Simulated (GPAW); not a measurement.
## Input and output of a self-consistent single point for a (001) slab of NaCl (cut from a parent of space group no. 225; 8 atoms in the cell) (GPAW)

Method of the run: PBE, GPAW PAW datasets PBE (gpaw-data 1.0.1) (plane waves; GPAW).

Input:

```python
from ase import Atoms
from ase.units import GPa
from gpaw import GPAW, PW, FermiDirac

atoms = Atoms(['Cl', 'Cl', 'Cl', 'Cl', 'Na', 'Na', 'Na', 'Na'],
              cell=[[3.866450, 0.000000, 0.000000],
                    [-3.866450, 3.866450, 0.000000],
                    [0.000000, 0.000000, 20.382200]],
              scaled_positions=[[0.000000, 0.500000, 0.431460],
                                [0.000000, 0.000000, 0.294375],
                                [0.000000, 0.500000, 0.705625],
                                [0.000000, 0.000000, 0.568545],
                                [0.000000, 0.000000, 0.431460],
                                [0.000000, 0.500000, 0.294375],
                                [0.000000, 0.000000, 0.705625],
                                [0.000000, 0.500000, 0.568545]],
              pbc=True)

calc = GPAW(mode=PW(800),
            xc='PBE',
            kpts={'size': (6, 6, 1), 'gamma': True},
            occupations=FermiDirac(0.1),
            nbands=-16,
            symmetry={'symmorphic': False, 'tolerance': 0.0005},
            maxiter=100,
            txt='-')

atoms.calc = calc

energy = atoms.get_potential_energy()
print('Energy (eV):', round(energy, 6))
forces = atoms.get_forces()
print('Forces (eV/Ang):')
print(forces.round(5))
stress = atoms.get_stress()
print('Stress (GPa, Voigt):', (stress / GPa).round(4))
```

Log, with long lists cut:

```
Input parameters:
  kpts: {gamma: True,
         size: (6, 6, 1)}
  maxiter: 100
  mode: {ecut: 800.0,
         name: pw}
  nbands: -16
  occupations: {fixmagmom: False,
                name: fermi-dirac,
                width: 0.1}
  symmetry: {symmorphic: False,
             tolerance: 0.0005}
  xc: PBE

species:
  Cl:
    name: Chlorine
    Z: 17.0
    valence: 7
    core: 10
    charge: 0.0
    file: Cl.PBE.gz

    # Using partial waves for Cl as LCAO basis

  Na:
    name: Sodium
    Z: 11.0
    valence: 7
    core: 4
    charge: 0.0
    file: Na.PBE.gz

    # Using partial waves for Na as LCAO basis

Reference energy: -67894.239573  # eV

Spin-paired calculation

site-packages/gpaw/utilities/gpts.py:44: UserWarning: Initial realspace grid (27,36,135) inconsistent with symmetries.
site-packages/gpaw/utilities/gpts.py:71: UserWarning: Using symmetrized grid: (36,36,135).

  warnings.warn('Using symmetrized grid: ({},{},{}).\n'.format(*N_c))
Convergence criteria:
 Maximum [total energy] change in last 3 cyles: 0.0005 eV / valence electron
 Maximum integral of absolute [dens]ity change: 0.0001 electrons / valence electron
 Maximum integral of absolute [eigenst]ate change: 4e-08 eV^2 / valence electron
 Maximum number of scf [iter]ations: 100

Symmetries present (total): 8
Symmetries with fractional translations: 4
36 k-points: 6 x 6 x 1 Monkhorst-Pack grid + [1/12,1/12,0.000000]
13 k-points in the irreducible part of the Brillouin zone
       k-points in crystal coordinates                weights
   0:     0.00000000    0.00000000    0.00000000          1/36
   1:     0.16666667   -0.33333333    0.00000000          2/36
   2:     0.16666667   -0.16666667    0.00000000          4/36
   [... 7 lines left out ...]
          ...
  12:     0.50000000    0.50000000    0.00000000          2/36

Wave functions: Plane wave expansion
  Cutoff energy: 800.000 eV
  Number of coefficients (min, max): 15559, 15784
  Pulay-stress correction: 0.000000 eV/Ang^3 (de/decut=0.000000)

Occupation numbers: Fermi-Dirac:
  width: 0.1000  # eV

Eigensolver

Densities:
  Coarse grid: 36*36*135 grid
  Fine grid: 72*72*270 grid
  Total Charge: 0.000000

Density mixing:
  Method: separate
  Backend: pulay
  Linear mixing parameter: 0.05
  old densities: 5
  Damping of long wavelength oscillations: 50

Hamiltonian:
  XC and Coulomb potentials evaluated on a 72*72*270 grid
  External potential:
    NoExternalPotential

XC parameters: PBE with 2 nearest neighbor stencil

Number of atoms: 8
Number of atomic orbitals: 44
Number of bands in calculation: 44
Number of valence electrons: 56
Bands to converge: occupied

Density initialized from atomic densities
  44 bands from LCAO basis set

Atomic positions and initial magnetic moments

Positions:
   0 Cl    -1.933225    1.933225    8.794104    ( 0.0000,  0.0000,  0.0000)
   1 Cl     0.000000    0.000000    6.000010    ( 0.0000,  0.0000,  0.0000)
   2 Cl    -1.933225    1.933225   14.382190    ( 0.0000,  0.0000,  0.0000)
   3 Cl     0.000000    0.000000   11.588198    ( 0.0000,  0.0000,  0.0000)
   4 Na     0.000000    0.000000    8.794104    ( 0.0000,  0.0000,  0.0000)
   5 Na    -1.933225    1.933225    6.000010    ( 0.0000,  0.0000,  0.0000)
   6 Na     0.000000    0.000000   14.382190    ( 0.0000,  0.0000,  0.0000)
   7 Na    -1.933225    1.933225   11.588198    ( 0.0000,  0.0000,  0.0000)

Unit cell:
           periodic     x           y           z      points  spacing
  1. axis:    yes    3.866450    0.000000    0.000000    36     0.0759
  2. axis:    yes   -3.866450    3.866450    0.000000    36     0.1074
  3. axis:    yes    0.000000    0.000000   20.382200   135     0.1510

  Lengths:   3.866450   5.467986  20.382200
  Angles:   90.000000  90.000000 135.000000

Effective grid spacing dv^(1/3) = 0.1203

     iter     time        total  log10-change:
                         energy   eigst   dens
iter:   1 --:--:--   -27.137173
iter:   2 --:--:--   -27.053050   -1.64  -1.30
iter:   3 --:--:--   -26.703334   -2.00  -1.33
iter:   4 --:--:--   -26.694643   -2.47  -1.56
iter:   5 --:--:--   -26.744604   -2.51  -1.68
iter:   6 --:--:--   -26.729028   -3.37  -2.27
iter:   7 --:--:--   -26.733180c  -4.10  -2.63
iter:   8 --:--:--   -26.728268c  -3.90  -2.50
iter:   9 --:--:--   -26.727429c  -4.03  -2.69
iter:  10 --:--:--   -26.727466c  -4.74  -3.17
iter:  11 --:--:--   -26.727460c  -5.81  -3.30
iter:  12 --:--:--   -26.727491c  -5.53  -3.34
iter:  13 --:--:--   -26.727491c  -6.51  -3.74
iter:  14 --:--:--   -26.727489c  -7.26  -3.80
iter:  15 --:--:--   -26.727491c  -7.22  -3.87
iter:  16 --:--:--   -26.727495c  -6.65  -3.96
iter:  17 --:--:--   -26.727494c  -7.42c -4.38c

Converged after 17 iterations.

Dipole moment: (0.000000, -0.000000, 0.000922) |e|*Ang

Energy contributions relative to reference atoms: (reference = -67894.239573)

Kinetic:        +38.669286
Potential:      -37.328203
External:        +0.000000
XC:             -28.218230
Entropy (-ST):   -0.000000
Local:           +0.149653
SIC:             +0.000000
--------------------------
Free energy:    -26.727494
Extrapolated:   -26.727494

Showing only first 2 kpts
 Kpt  Band  Eigenvalues  Occupancy
  0    26     -2.92132    2.00000
  0    27     -2.92132    2.00000
  0    28      2.14656    0.00000
  0    29      2.41303    0.00000

  1    26     -3.09347    2.00000
  1    27     -3.00712    2.00000
  1    28      2.93721    0.00000
  1    29      3.08411    0.00000

Fermi level: -0.64619

Gap: 5.068 eV
Transition (v -> c):
  (s=0, k=0, n=27, [0.00, 0.00, 0.00]) -> (s=0, k=0, n=28, [0.00, 0.00, 0.00])
No difference between direct/indirect transitions
Energy (eV): -26.727494

Forces in eV/Ang:
  0 Cl    0.00000    0.00000   -0.00540
  1 Cl    0.00000    0.00000   -0.26828
  2 Cl    0.00000    0.00000    0.26828
  3 Cl    0.00000    0.00000    0.00540
  4 Na    0.00000    0.00000   -0.00947
  5 Na    0.00000   -0.00000    0.07613
  6 Na    0.00000    0.00000   -0.07613
  7 Na    0.00000    0.00000    0.00947

Stress tensor:
    -0.008575    -0.000000     0.000000
    -0.000000    -0.008575     0.000000
     0.000000     0.000000    -0.005278
Stress (GPa, Voigt): [-1.3738 -1.3738 -0.8456  0.      0.     -0.    ]
```

The run converged in 17 iterations. GPAW prints stress with tension positive.

The starting cell comes from a database of computed structures (which also holds hypothetical and non-ambient phases and stackings), without a prior relaxation at this level. The slab is cut from that crystal, and its faces are unrelaxed. Its lattice was rescaled in the plane by a random factor within 2.5 % of one. Spin polarisation is off, which suits this closed-shell ionic slab. The log's gap is the PBE gap of this strained, unrelaxed slab on this mesh, not that of bulk NaCl.

Cost on one core of a shared machine: roughly 4 min.
